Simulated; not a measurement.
# A computed series for B: pressure series

The reference is a hypothetical dense form of B (space group Cmce, No. 64), not ordinary boron, which is built of B₁₂ icosahedra.

```yaml
crystal:
  lattice:
    - [1.46268, -2.65317, 0.00000]
    - [1.46268, 2.65317, 0.00000]
    - [0.00000, 0.00000, 3.24895]
  atoms:
    - { symbol: B, position: [0.34382, 0.65618, 0.58998] }
    - { symbol: B, position: [0.65618, 0.34382, 0.41002] }
    - { symbol: B, position: [0.84382, 0.15618, 0.91002] }
    - { symbol: B, position: [0.15618, 0.84382, 0.08998] }
```

Cell and atoms are relaxed at each pressure.

Calculations: PBEsol/PAW, no spin-orbit coupling.

Notes on the quantities. enthalpy: H = E + PV relative to the base's energy.

| change | enthalpy | shortest interatomic distance | density |
|---|---|---|---|
| base | – | 175.8 pm | 2.85 g/cm³ |
| P = −2 GPa | -0.08 eV/atom | … | 2.83 g/cm³ |
| P = −1 GPa | -0.04 eV/atom | 176.0 pm | 2.84 g/cm³ |
| P = 0.3 GPa | +0.01 eV/atom | 175.7 pm | 2.85 g/cm³ |
| P = 0.7 GPa | +0.03 eV/atom | 175.6 pm | 2.86 g/cm³ |
| P = 1.5 GPa | +0.06 eV/atom | 175.5 pm | 2.86 g/cm³ |
| P = 3 GPa | … | 175.2 pm | 2.88 g/cm³ |
| P = 5 GPa | +0.19 eV/atom | 174.8 pm | … |
| P = 7.5 GPa | … | 174.4 pm | 2.92 g/cm³ |
| P = 10 GPa | +0.39 eV/atom | 173.9 pm | 2.95 g/cm³ |

Question: Fill in the withheld entries from the trend.

Answer: 
- P = −2 GPa, shortest interatomic distance: 176.2 pm
- P = 3 GPa, enthalpy: +0.12 eV/atom
- P = 5 GPa, density: 2.90 g/cm³
- P = 7.5 GPa, enthalpy: +0.29 eV/atom

Each relaxation kept the symmetry of its starting cell; stability was not tested.
